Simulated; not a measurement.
```yaml
crystal:
  lattice:
    - [-5.36859, 3.48152, 0.00297]
    - [5.36859, 3.48152, -0.00297]
    - [0.00329, -3.48152, -5.87269]
  atoms:
    - { symbol: Ge, position: [0.68022, 0.48485, 0.41507] }
    - { symbol: Ge, position: [0.16543, 0.98301, 0.39844] }
    - { symbol: Ge, position: [0.82979, 0.01219, 0.58084] }
    - { symbol: Ge, position: [0.31864, 0.50105, 0.58084] }
    - { symbol: Ge, position: [0.74698, 0.44313, 0.92189] }
    - { symbol: Ge, position: [0.22877, 0.92491, 0.92189] }
    - { symbol: Ge, position: [0.77244, 0.07408, 0.09651] }
    - { symbol: Ge, position: [0.26116, 0.57241, 0.08356] }
    - { symbol: Ni, position: [0.52690, 0.02974, 0.30528] }
    - { symbol: Ni, position: [0.02554, 0.52838, 0.30528] }
    - { symbol: Ni, position: [0.97404, 0.46858, 0.69263] }
    - { symbol: Pt, position: [0.47160, 0.97061, 0.69222] }
    - { symbol: Ni, position: [0.78081, 0.77589, 0.80669] }
    - { symbol: Ni, position: [0.28030, 0.28037, 0.81067] }
    - { symbol: Ni, position: [0.71277, 0.71949, 0.19409] }
    - { symbol: Ni, position: [0.22459, 0.23131, 0.19409] }
```

Calculation: r2SCAN (plane waves to 500 eV, PAW). Spin–orbit coupling is left out; the runs are not spin-polarised. Its k-point mesh 6×6×6, Fermi–Dirac width 0.05 eV.

Give the composition and order of this alloy cell, and its volume and bond lengths.

A 16-atom cell of (Ni,Pt)Ge started in the MnP type structure, site fractions Ni 0.875, Pt 0.125, short-range order -0.14 among the nearest mixed sites of the first mixed sublattice (0 is random, a negative value favours unlike neighbours), space group Cm at the end.
- volume per atom: 13.72 Å³
- Ge–Ni bonds (within 1.22 times the sum of covalent radii): 2.428 Å on average, from 2.313 to 2.613 (42)
- Ge–Pt bonds (within 1.22 times the sum of covalent radii): 2.517 Å on average, from 2.428 to 2.599 (6)
